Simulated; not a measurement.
Consider a (001) superlattice of 6 double layers of InP and 6 of InAs (both in the zinc blende type), in-plane lattice that of InAs strained by -3 %; the cell holds In12P6As6.

Computed with PBE (plane waves to 420 eV, PAW). Spin–orbit coupling is left out; PBE gaps are too small against experiment. Its k-point mesh 7×7×1, Fermi–Dirac width 0.01 eV.

Question: Predict its period and gap.

Answer: 
* **period**: 36.86 Å
* **in-plane lattice vector**: 4.246 Å
* **strain of bulk InP held on this lattice, in plane and along the normal**: +0.78 %, then -0.86 %
* **strain of bulk InAs held on this lattice, in plane and along the normal**: -2.94 %, then +3.00 %
* **PBE gap of the superlattice over the mesh and listed points off it**: under 0.05 eV
